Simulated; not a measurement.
Input:

End structure of the (10-12) surface of WC-type MoN in its 1x1 cell (cut with top plane Mo, bottom plane N), outermost plane spacing 0.41 Å in the ideal cut:

```
CELL_PARAMETERS angstrom
      2.87158     0.00000     0.00000
      0.00000     5.73269     0.00000
      0.00000     0.00000    26.50000
ATOMIC_POSITIONS crystal
  N  0.50000 0.29411 0.31302
  Mo 0.50000 0.62173 0.32560
  N  0.00000 0.87635 0.35513
  Mo 0.00000 0.24986 0.36643
  N  0.50000 0.49899 0.39984
  Mo 0.50000 0.87126 0.41477
  N  0.00000 0.11791 0.44517
  Mo 0.00000 0.49293 0.46106
  N  0.50000 0.73841 0.49150
  Mo 0.50000 0.11225 0.50749
  N  0.00000 0.36293 0.53849
  Mo 0.00000 0.74060 0.55453
  N  0.50000 0.98551 0.58442
  Mo 0.50000 0.35925 0.59984
  N  0.00000 0.61851 0.63213
  Mo 0.00000 0.99500 0.64810
  N  0.50000 0.22977 0.67479
  Mo 0.50000 0.59032 0.68770
```

Set-up: 18 atoms, Mo9N9, 10.3 Å thick at the start (thin: gaps and levels are the slab's own); mesh 13x7x1; 0.1 eV smearing; dipole correction on; all atoms relaxed; held to the start's symmetry, so lower structures may exist; no spin, no spin-orbit, no U.

Problem. Give the work function of the top face at the level PBE.

Solution. 4.07 eV
